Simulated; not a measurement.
Base system: BaMn$_{2}$As$_{2}$ (space group I4/mmm, No. 139; a = 3.8289 Å, c = 13.2338 Å; run as a low-moment ferromagnet, not in the real material's antiferromagnetic order; a cell from a computed database, its experimental status unchecked).

Level of theory: PBEsol (PAW; 420 eV plane waves; no spin-orbit coupling).

One change was made to it. Results:

```json
[
 {"quantity": "density", "base": "6.80 g/cm³", "after": "6.16 g/cm³"},
 {"quantity": "c/a ratio", "base": "3.456", "after": "2.533"},
 {"quantity": "band gap", "base": "zero", "after": "zero"}
]
```

### Question
What was done to the base?
A) Mn → Si
B) Mn → Re
C) Ba → Mg

### Answer
C, Ba → Mg. For comparison, the density in the other runs: Mn → Si gives 4.84 g/cm³; Mn → Re gives 10.39 g/cm³.

Real BaMn2As2 is an antiferromagnetic semiconductor with large Mn moments. The base's zero gap and short a axis belong to the ferromagnetic state run here, with about 1.8 μB per Mn. Other magnetic orders were not ruled out for MgMn2As2 either. No phonon test of stability was made. As relaxed here, MgMn2As2, BaSi2As2 and BaRe2As2 are hypothetical phases, not in the database extracts checked. Spin-polarised in the final run: MgMn2As2 and base; the other runs are not. MgMn2As2 and BaSi2As2 changed shape or symmetry markedly on relaxing and may have left the parent's structure type. BaRe2As2 has a high density of states at the Fermi level and may be magnetic at this level.
